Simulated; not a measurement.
# CaF2, response to strain

The reference is CaF2 in the fluorite structure (space group Fm-3m, No. 225; a = 5.5110 Å). Axes: x, y, z lie along the cube axes.

Strains are applied to the cell and any free atomic positions relax; under biaxial strain the out-of-plane vector relaxes too.

Computed with PBE (PAW; 420 eV plane waves; no spin-orbit coupling).

Candidates:
(a) biaxial strain +1.17 %, plane normal [110], relaxed out of plane
(b) biaxial strain +4.95 %, plane normal [001], relaxed out of plane
(c) biaxial strain +4.53 %, plane normal [111], relaxed out of plane

Notes on the quantities. energy relative to the base: free energy F.

**Question.** Order them by energy relative to the base, highest first.

**Answer.** (b) biaxial strain +4.95 %, plane normal [001], relaxed out of plane (+34 meV/atom), (c) biaxial strain +4.53 %, plane normal [111], relaxed out of plane (+19 meV/atom), (a) biaxial strain +1.17 %, plane normal [110], relaxed out of plane (+1.5 meV/atom)

A biaxial case was relaxed in a doubled cell and then solved in the primitive one. Stability against distortions was not tested.
